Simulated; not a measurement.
We consider antifluorite Li₂Te, described by PBE-D4 (plane waves, PAW).

The input as run:

Input:
```yaml
crystal:
  lattice:
    - [0.0, 3.2123398749, 3.2123398749]
    - [3.2123398749, 0.0, 3.2123398749]
    - [3.2123398749, 3.2123398749, 0.0]
  atoms:
    - { symbol: Li, position: [0.25, 0.25, 0.25] }
    - { symbol: Li, position: [0.75, 0.75, 0.75] }
    - { symbol: Te, position: [0.0, 0.0, 0.0] }
basis:
  ecutwfc: 520
  ecutrho_ratio: 4
  xc_grid: 2
kpoints:
  mp_grid: { grid: [10, 10, 10] }
  band_path:
    path:
      - [0.0, 0.0, 0.0]
      - [0.055556, 0.0, 0.055556]
      - [0.111111, 0.0, 0.111111]
      - [0.166667, 0.0, 0.166667]
      - [0.222222, 0.0, 0.222222]
      - [0.277778, 0.0, 0.277778]
      - [0.333333, 0.0, 0.333333]
      - [0.388889, 0.0, 0.388889]
      - [0.444444, 0.0, 0.444444]
      - [0.5, 0.0, 0.5]
      - [0.5625, 0.125, 0.5625]
      - [0.625, 0.25, 0.625]
      - [0.375, 0.375, 0.75]
      - [0.3375, 0.3375, 0.675]
      - [0.3, 0.3, 0.6]
      - [0.2625, 0.2625, 0.525]
      - [0.225, 0.225, 0.45]
      - [0.1875, 0.1875, 0.375]
      - [0.15, 0.15, 0.3]
      - [0.1125, 0.1125, 0.225]
      - [0.075, 0.075, 0.15]
      - [0.0375, 0.0375, 0.075]
      - [0.0625, 0.0625, 0.0625]
      - [0.125, 0.125, 0.125]
      - [0.1875, 0.1875, 0.1875]
      - [0.25, 0.25, 0.25]
      - [0.3125, 0.3125, 0.3125]
      - [0.375, 0.375, 0.375]
      - [0.4375, 0.4375, 0.4375]
      - [0.5, 0.5, 0.5]
      - [0.5, 0.458333, 0.541667]
      - [0.5, 0.416667, 0.583333]
      - [0.5, 0.375, 0.625]
      - [0.5, 0.333333, 0.666667]
      - [0.5, 0.291667, 0.708333]
      - [0.5, 0.25, 0.75]
      - [0.5, 0.1875, 0.6875]
      - [0.5, 0.125, 0.625]
      - [0.5, 0.0625, 0.5625]
    npoints: 1
hamiltonian:
  xc: pbe
  dispersion: d4
  pseudopotentials: { kind: paw }
scf:
  occupations: { method: fermi_dirac, width: 0.01 }
  convergence: { dr2_threshold: 0.0000000003 }
output:
  forces: true
  stress: true
  eigenvalues: true
  write_bands: true
```

From the output:

```
Crystal: 3 atoms, lattice volume = 66.297 Å³
Basis set: ecut = 520 eV, 1807 PW (Γ), exchange–correlation on 72×72×72 points (8 copies of the dense FFT grid, shifted against one another)
Bands: 15, of which v1, the nominal top of the filled ones, is band 11 counted from 1 (10 counted from 0)
Symmetry: 48 space group operations
Space group: Fm-3m (ITA 225), of the structure as read, at distance tolerance 4.0e-5 Å
k-points: 47 of 1000
Functional: x = pbe(κ = 0.804, μ = 0.2195149727645171), c = pbe(β = 0.06672455060314922)
SCF iter   1: F=—  HF=-7392.888338 eV  |F-HF|=—  |Δ(HF+E_count)|=         —  Δρ=7.21e-4  dr2=5.26e-4
SCF iter   2: F=—  HF=-7392.887463 eV  |F-HF|=—  |Δ(HF+E_count)|=   8.75e-4  Δρ=4.01e-4  dr2=2.25e-4
  ...
SCF iter   7: F=—  HF=-7392.887457 eV  |F-HF|=—  |Δ(HF+E_count)|=   4.60e-9  Δρ=8.31e-7  dr2=8.88e-10
SCF iter   8: F=-7392.887457 eV  HF=-7392.887457 eV  |F-HF|=3.37e-11  |Δ(HF+E_count)|=  4.27e-10  Δρ=1.53e-7  dr2=2.95e-11
SCF 1 converged in 8 iterations: F = -7392.887457 eV  dr2 = 2.95e-11
SCF converged after 8 iterations
Free energy (F): -7392.887457 eV
Internal energy: -7392.887457 eV  (E = F + TS)
E sigma→0 (E₀):  -7392.887457 eV
Fermi energy:    5.344284 eV
--- Forces (eV/Å), atoms counted from 1 ---
  atom   1  Li    -0.00000000     0.00000000     0.00000000
  atom   2  Li    -0.00000000     0.00000000    -0.00000000
  atom   3  Te    -0.00000000    -0.00000000    -0.00000000
--- Stress (GPa, compression-positive) ---
        0.000018       0.000000       0.000000
       -0.000000       0.000018       0.000000
        0.000000       0.000000       0.000018
  P = ⅓ Tr σ = 0.0000 GPa (0.000 kbar)
```

Computing time: very roughly 4 core-seconds.
